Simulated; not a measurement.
Structures of equal composition on the (100) surface of rock-salt TiN: Hf on all Ti sites of the second plane; Hf on all Ti sites of the top plane. The slabs share one bottom face, and each structure is named by its start. These are constructed structures in small cells; real faces may alloy, dewet or reconstruct in larger ones, and not all known structures of the face are among them. Slabs of about 10 Å with all that they carry, Fermi-Dirac smearing of 0.1 eV. Bottom of the slabs: a bare face, its two planes held. Relaxed from the named starts with such symmetry as they have, on meshes of like density; energies extrapolated to zero smearing; no spin-orbit coupling, no U. Spin-polarised runs, if any, are marked in brackets, and their order is one that fits the cell; the others ran without spin.

Host crystal: rock-salt TiN, a metal or without a clear band gap (PBE).

The numbers are results of r2SCAN, at the PBE geometry (plane waves to 500 eV, PAW), not measurements.

Problem. Rank these by energy per 1x1 cell (lowest first), as r2SCAN, at the PBE geometry gives it.

Solution. Hf on all Ti sites of the top plane (0.000 eV), Hf on all Ti sites of the second plane (0.501 eV)
